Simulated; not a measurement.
Starting geometry of a relaxation of a model of amorphous Ti20O43Al2, as a machine-learned potential (CHGNet) left it. It is a model cell: composition and starting density were chosen by hand, and all elements were melted together.

```
Al2Ti20O43
1.0
    9.25363     0.00000     0.00000
    0.00000     9.25363     0.00000
    0.00000     0.00000     9.25363
Ti O Al
20 43 2
Direct
  0.15564   0.86504   0.35247
  0.53131   0.03698   0.28779
  0.34755   0.34350   0.17063
  0.67526   0.80580   0.00983
  0.93744   0.60347   0.50932
  0.64040   0.23575   0.71145
  0.06708   0.83386   0.91854
  0.13690   0.23311   0.39829
  0.36476   0.09748   0.61026
  0.77164   0.15391   0.45884
  0.39767   0.74374   0.15487
  0.62709   0.70812   0.40950
  0.43643   0.77849   0.76614
  0.89331   0.48756   0.92411
  0.25226   0.54427   0.91746
  0.69886   0.43111   0.24171
  0.08444   0.38541   0.67249
  0.08996   0.19896   0.00397
  0.40179   0.49082   0.53264
  0.84704   0.99614   0.18431
  0.96227   0.85367   0.76078
  0.19275   0.21862   0.61701
  0.48747   0.36515   0.63761
  0.13859   0.02205   0.94159
  0.77772   0.75396   0.54675
  0.54414   0.52523   0.37970
  0.71950   0.96847   0.35959
  0.34196   0.90932   0.65423
  0.05153   0.60403   0.96245
  0.70366   0.34432   0.86036
  0.65189   0.98687   0.10647
  0.22958   0.04589   0.41239
  0.45938   0.82332   0.98854
  0.30917   0.37825   0.37641
  0.47753   0.12856   0.76742
  0.91826   0.14641   0.08595
  0.21789   0.82841   0.16627
  0.00447   0.31485   0.85425
  0.69013   0.24050   0.28554
  0.74491   0.31921   0.55835
  0.87845   0.85090   0.03672
  0.73213   0.61347   0.92589
  0.76349   0.06704   0.65287
  0.26279   0.34394   0.96752
  0.63706   0.84427   0.80021
  0.41881   0.16119   0.18003
  0.54365   0.41277   0.10335
  0.44900   0.57337   0.85415
  0.31295   0.56421   0.11834
  0.62268   0.69724   0.17953
  0.95548   0.15423   0.39349
  0.51533   0.11535   0.47501
  0.15112   0.25957   0.19534
  0.48917   0.67861   0.58412
  0.93020   0.53212   0.69831
  0.23650   0.50494   0.69190
  0.84917   0.43425   0.10938
  0.80282   0.57428   0.36044
  0.24154   0.74823   0.85155
  0.45697   0.84551   0.33130
  0.97934   0.89841   0.29859
  0.10045   0.70785   0.47069
  0.03591   0.41155   0.47724
  0.59195   0.48032   0.93233
  0.78864   0.88159   0.68917
```

These are PBE, scalar-relativistic without spin-orbit coupling (plane waves to 420 eV, PAW) values and carry that method's errors. Sampling: the zone centre alone; Fermi-Dirac width 0.02 eV; no spin polarisation. The cell may change its shape at fixed volume.

Cut-offs for bonds: Ti-Ti 3.12 Å, Ti-O 2.64 Å, Ti-Al 2.89 Å, O-O 1.58 Å, O-Al 2.24 Å, Al-Al 2.66 Å. Two cations that share two anions don't count as bonded, nor two that share one unless they lie closer than Ti-Ti 3.04 Å, Ti-Al 2.81 Å, Al-Al 2.59 Å.

**Question.** What does the relaxation do?

**Answer.** The energy falls by 20 meV/atom in 34 steps, and the largest force component goes from 0.46 to 0.021 eV/Å. Self-consistency was reached. Stress components of up to 3.1 GPa stay. Mean coordination at one set of cut-offs (metal atoms count anions alone where O, N, F or Cl are present): Ti 5.55 to 5.65, O 2.77 to 2.81, Al 4.00 to 4.00.

**Question.** Which 6 atoms move most, and how (Å, apart from the cell's own change and a common shift)?

**Answer.** 
| atom | dx | dy | dz |
|---|---|---|---|
| O37 | 0.72 | -1.15 | 1.79 |
| O61 | 0.71 | -0.17 | -0.61 |
| Ti11 | 0.41 | -0.59 | 0.49 |
| O62 | -0.58 | 0.34 | 0.29 |
| O33 | 0.04 | -0.20 | 0.58 |
| Ti20 | 0.32 | -0.31 | -0.03 |
